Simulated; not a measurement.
Step 1 of the relaxation of Cu interstitial in alpha quartz, charge +1: positions (Å) and forces (eV/Å). All values below come from PBE, PAW (plane waves to 420 eV). 2×2×2 Γ-centred k-points, no spin polarisation. The relaxation began from host sites, with small random moves. Other starts of this defect can end lower.

```
73
Lattice="10.0423 0.0000 0.0000 -5.0211 8.6968 0.0000 0.0000 0.0000 11.0190" Properties=species:S:1:pos:R:3:forces:R:3 pbc="T T T"
Si    -1.2406     2.0895     1.7995    1.5801   -1.6689    1.4398
Si     2.3953    -0.0067     3.6786   -0.1630    0.3112   -0.0694
Si     1.3366     2.3065     0.0464   -3.6378   -3.9594   -2.4853
O     -1.0339     3.1904     2.9603    0.3024    1.7316    0.5324
O      0.2615     1.8480     1.1652   -0.5690    0.0589    0.0547
O      1.4482     1.1121     4.3809    0.0104   -0.2239   -0.2992
O      0.8225     3.6548     4.8105   -0.7230    1.1555   -1.3910
O      3.3462     0.6943     2.5458    0.1550    0.4960   -0.3859
O      2.7137     2.5027     0.7176    3.8572    1.1071    1.9048
Si    -1.1887     2.0764     7.3481   -0.3285   -0.8470   -0.2731
Si     2.3992     0.0029     9.1885   -0.5723    0.6070    0.0952
Si     1.3158     2.2675     5.5070   -0.0621    0.1237    0.2376
O     -1.0779     3.2362     8.4713   -0.2137   -0.1083    0.2895
O      0.2375     1.8057     6.6340    0.1134   -0.0280    0.0642
O      1.4509     1.1625     9.9173    0.6357   -0.9986   -0.4346
O      0.8528     3.6188    10.2748   -0.3179    1.4436   -0.1563
O      3.3448     0.6899     8.0581   -0.0428   -0.0037    0.1212
O      2.7511     2.5379     6.2117    0.2577   -0.0062    0.2095
Si    -3.6992     6.4253     1.8368    0.4022    0.0371    0.1364
Si    -0.1500     4.3950     3.6538    0.3895   -3.2891    1.5860
Si    -1.1427     6.6263    -0.0264   -3.8064   -0.6659   -0.5097
O     -3.5761     7.5809     2.9621   -0.0341    0.1697    0.0806
O     -2.2672     6.1488     1.1398    1.0039    0.0511   -1.0479
O     -1.0774     5.4626     4.3728   -0.1050    0.2068   -0.5454
O     -1.6898     8.0083     4.8084    0.2970   -0.4675    0.1464
O      0.8556     5.0614     2.4933   -1.8098   -3.2884    2.6147
O      0.1959     6.9259     0.6851    4.0420   -0.4885    2.7120
Si    -3.7146     6.4259     7.3460    0.1147   -0.3025    0.0901
Si    -0.1773     4.3508     9.1788    2.9425   -1.3958   -2.5223
Si    -1.1919     6.6175     5.5060   -0.6830    0.9115    0.8793
O     -3.5728     7.5835     8.4776    0.0129    0.2447    0.2905
O     -2.2763     6.1478     6.6413    0.3805   -0.0211   -0.3519
O     -1.0384     5.4219     9.8550   -1.8576    2.7538    2.3300
O     -1.6784     8.0002    10.3194   -0.0074   -0.0699   -0.1540
O      0.8336     5.0322     8.0510   -0.4609   -0.2090    0.5274
O      0.2384     6.8894     6.2089    0.0372   -0.0391   -0.1003
Si     3.8780     2.0855     1.8605   -1.1554   -2.0923    0.4916
Si     7.4222    -0.0024     3.6695    0.7047    1.1125    1.3967
Si     6.3285     2.2819     0.0011    0.1947   -0.2123   -0.9177
O      3.9825     3.1950     2.9956   -0.4002    0.8472    0.0324
O      5.2560     1.8058     1.1285    0.6412    0.0320   -0.4379
O      6.4536     1.1069     4.3818    0.1774    0.0153   -0.1412
O      5.8552     3.6609     4.8100   -0.0835    0.0754   -0.1822
O      8.3605     0.6820     2.5408    0.1935    0.6696   -0.7249
O      7.7723     2.5539     0.7018   -0.9581    0.4577   -0.9199
Si     3.8300     2.0733     7.3531   -0.2256   -0.2461   -0.5961
Si     7.4061    -0.0016     9.1791    0.3490    0.1684   -0.0521
Si     6.3403     2.2748     5.5168    0.0058   -0.2523    0.0579
O      3.9494     3.2390     8.4683    0.0570    0.3595    0.5100
O      5.2637     1.7934     6.6404    0.0313    0.0971    0.0212
O      6.4626     1.1198     9.8854   -0.1555    0.2408    0.3907
O      5.8511     3.6594    10.3050    0.2196   -0.2968    0.5755
O      8.3593     0.6853     8.0584    0.1845    0.4118   -0.1909
O      7.7819     2.5417     6.2174   -0.1086    0.1067   -0.0612
Si     1.3262     6.3715     1.8682   -1.8575    8.5864   -0.6450
Si     4.9072     4.3416     3.6777    0.6132    0.8394    0.8908
Si     3.8702     6.6021     0.0319   -0.9305    1.9713   -2.6479
O      1.4614     7.5950     3.0226   -1.2892   -2.7730   -2.1284
O      2.7246     6.2018     1.1442    1.5924   -0.6284   -0.4385
O      3.9478     5.4685     4.3792    0.1282   -0.6336   -0.5624
O      3.3432     8.0008     4.8101   -0.0337    0.1569   -0.1652
O      5.8522     5.0479     2.5426   -0.4287   -0.3789    0.0391
O      5.2604     6.9028     0.7053    0.8505    0.0266    0.7134
Si     1.3127     6.4203     7.3371   -0.1371   -0.0178    0.5383
Si     4.9034     4.3435     9.1901    0.4895   -0.5443   -1.2619
Si     3.8263     6.6239     5.5183   -0.1965    0.2530    0.1209
O      1.4448     7.5873     8.4841   -0.3944   -0.5171   -0.3571
O      2.7454     6.1540     6.6435    0.3096   -0.0666   -0.1694
O      3.9683     5.4189     9.9279   -0.8781    0.7797    0.9827
O      3.3379     8.0145    10.3112    0.5200   -1.4989    0.9998
O      5.8439     5.0329     8.0544   -0.0386    0.2469    0.1012
O      5.2623     6.8860     6.2176   -0.0142    0.0659   -0.0471
Cu     1.8564     4.3517     0.9741    0.8833   -0.6902   -0.8311
```

The cell's energy here lies 2.79 eV above the relaxed end, reached after 10 steps.
